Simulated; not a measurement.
Defect calculation: Ag on the Sn site (Ag_Sn) in beta tin

These are PBE, PAW (plane waves to 420 eV) values and carry that method's errors. Cell and caveats: 32-site cell; 5×5×3 Γ-centred k-points; start: the Sn site; no spin–orbit coupling; energies good to tenths of an eV; the relaxation kept the symmetry of the starting site.

Neighbours after relaxation, in Å: of the Ag atom: Sn 2.96, Sn 2.96, Sn 2.96, Sn 2.96, Sn 3.08, Sn 3.08.

Formation energies E_f are those of the neutral cell. Chemical conditions: host crystal and elements as references (Δμ(Sn) = 0.00 eV, Δμ(Ag) = 0.00 eV; Ag taken from its element, since no compound that bounds it was computed at this level; only phases computed here count, gases as isolated molecules at 0 K). Reference phases: Ag: fcc Ag, Sn: beta tin.

```tsv
charge	moment (μB)	largest move off a lattice site (Å)	E_f, host crystal and elements as references (eV)
0	not spin-polarised	0.15	0.16
```

All states together cost roughly 30 core-minutes.
